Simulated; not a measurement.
## A computed series for SiC: element substitutions

Take SiC in the wurtzite structure (space group P6_3mc, No. 186; a = 3.0919 Å, c = 5.0742 Å) as the base.

Each row replaces one element on all its sites; cell and atoms are relaxed.

Computed with PBE/PAW, without spin-orbit coupling, earlier PAW set.

```tsv
case	shortest interatomic distance	density	space group
base	1.893 Å	3.17 g/cm³	P6_3mc (No. 186)
Si → Pb	2.311 Å	9.54 g/cm³	P6_3mc (No. 186)
C → Te	2.706 Å	4.05 g/cm³	P6_3mc (No. 186)
Si → Mn	1.925 Å	5.86 g/cm³	P6_3/mmc (No. 194)
```

The magnetic state is the one reached from the starting moments; the real material's order can differ, and small cells can't hold many antiferromagnetic ones. Stability against distortions was not tested. As relaxed here, PbC, SiTe and MnC are hypothetical phases, not in the database extracts checked. Spin-polarised in the final run: MnC, with its Mn moments parallel (ferromagnetic); the other runs are not. SiTe and MnC changed shape markedly on relaxing. MnC left the wurtzite structure: its layers became flat, and each atom has five neighbours of the other element instead of four. SiTe may have left it too.
